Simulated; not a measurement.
The parent structure is BaF$_{2}$ (space group P6_3/mmc, No. 194; a = 4.358 Å, c = 5.996 Å; a cell from a computed database, its experimental status unchecked).

Perturbation: Mg takes the place of Ba on all its sites; the structure is relaxed again.

Levels (PAW): PBEsol (420 eV, scalar-relativistic without spin-orbit coupling); PBEsol+SOC (420 eV, spin-orbit coupling included).

The geometry is relaxed with PBEsol.

* **PBEsol lowest conduction level above the VBM at special points**: Γ 5.27 eV; A 6.86 eV; M 9.79 eV; L 10.20 eV
* **PBEsol gap character**: indirect, M → Γ
* **PBEsol smallest direct gap**: 5.30 eV

Problem. How does going to PBEsol+SOC change the lowest conduction level above the VBM at special points, gap character and smallest direct gap?

Solution. The lowest conduction level above the VBM at special points becomes Γ 5.27 eV; A 6.86 eV; M 9.78 eV; L 10.20 eV (PBEsol: Γ 5.27 eV; A 6.86 eV; M 9.79 eV; L 10.20 eV); the gap character is still indirect, M → Γ; the smallest direct gap stays essentially unchanged (5.29 eV; PBEsol: 5.30 eV).

Single points use the geometry relaxed with PBEsol. Differences between runs with and without spin-orbit coupling are approximate. Whether these cells are dynamically stable was not tested. As relaxed here, MgF2 is a hypothetical phase, not in the database extracts checked. MgF2 changed shape or symmetry markedly on relaxing and may have left the parent's structure type.
